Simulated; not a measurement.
The parent structure is Mg$_{2}$Ge in the anti-fluorite structure (space group Fm-3m, No. 225; a = 6.3671 Å).

Structures relaxed with r2SCAN, PAW, 500 eV (without spin-orbit coupling).

Base:

Simulated powder pattern, Cu Kα, λ = 1.54184 Å (kinematic, ideal powder, no thermal factors, no anomalous dispersion; the 8 strongest lines at most, above 2 %, up to 2θ = 90°):

```csv
2θ (°),I/Imax (%),hkl
24.21,90,(111)
40.05,100,(220)
47.35,44,(311)
57.94,16,(400)
63.71,18,(331)
72.76,32,(422)
77.97,13,(511)
86.46,9.9,(440)
```

It is then changed as follows: a negative pressure, −1 GPa.

Where do the lines fall after the change?


Simulated powder pattern, Cu Kα, λ = 1.54184 Å (kinematic, ideal powder, no thermal factors, no anomalous dispersion; the 8 strongest lines at most, above 2 %, up to 2θ = 90°):

```json
[
 {"2θ (°)": "24.06", "d (Å)": "3.699", "I/Imax (%)": "89", "hkl": "(111)"},
 {"2θ (°)": "39.80", "d (Å)": "2.265", "I/Imax (%)": "100", "hkl": "(220)"},
 {"2θ (°)": "47.04", "d (Å)": "1.932", "I/Imax (%)": "44", "hkl": "(311)"},
 {"2θ (°)": "57.54", "d (Å)": "1.602", "I/Imax (%)": "17", "hkl": "(400)"},
 {"2θ (°)": "63.27", "d (Å)": "1.470", "I/Imax (%)": "18", "hkl": "(331)"},
 {"2θ (°)": "72.24", "d (Å)": "1.308", "I/Imax (%)": "32", "hkl": "(422)"},
 {"2θ (°)": "77.40", "d (Å)": "1.233", "I/Imax (%)": "13", "hkl": "(511)"},
 {"2θ (°)": "85.79", "d (Å)": "1.133", "I/Imax (%)": "9.9", "hkl": "(440)"}
]
```

The indices refer to the base's conventional cell; one index is shown for lines that coincide.

Load acts through the strain it causes; cell and atoms are relaxed under it. Stability against distortions was not tested.
